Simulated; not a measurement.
The reference is a 12-atom supercell of TiB2 (space group P6/mmm, No. 191) at its relaxed geometry.

```
CELL_PARAMETERS angstrom
      6.03457     0.00000     0.00000
     -3.01728     5.22609     0.00000
      3.01728     5.22609     3.18495
ATOMIC_POSITIONS crystal
  Ti 0.00000 0.00000 0.00000
  Ti 0.00000 0.50000 0.00000
  Ti 0.50000 0.00000 0.00000
  Ti 0.50000 0.50000 0.00000
  B  0.66667 0.83333 0.50000
  B  0.66667 0.33333 0.50000
  B  0.16667 0.83333 0.50000
  B  0.16667 0.33333 0.50000
  B  0.83333 0.66667 0.50000
  B  0.83333 0.16667 0.50000
  B  0.33333 0.66667 0.50000
  B  0.33333 0.16667 0.50000
```

Level of theory: PBEsol/PAW, spin-orbit coupling left out, earlier PAW set.

One neutral defect a cell, atoms relaxed at fixed cell.

One change was made to it. Results:

The pressure goes from zero to 29.7 GPa; the largest displacement of a host atom from its site in the perfect cell amounts to 0.15 Å.

Task: Which of these changes matches the shifts?
A. Co on a B site
B. C on a B site, symmetric start (arrangement B)
C. Ga on a B site
D. C on a B site (arrangement A)

Result: C, Ga on a B site. For comparison, the pressure in the other runs: C on a B site, symmetric start (arrangement B) gives -5.7 GPa; Co on a B site gives 23.7 GPa; C on a B site (arrangement A) gives -5.7 GPa.

Other magnetic orders, which the real material may have, were not ruled out. In so small a cell the defect repeats every few ångströms: this is an ordered compound, not a dilute defect. The mesh was chosen for an insulator and is coarse for the gapless case. Defects with a symmetric start kept the site's symmetry and may sit on a saddle; the others started slightly shaken. Starting moments died away, wholly or in part, for Co on a B site; another magnetic solution may exist. Spin-polarised in the final run: Co on a B site; the other runs are not.
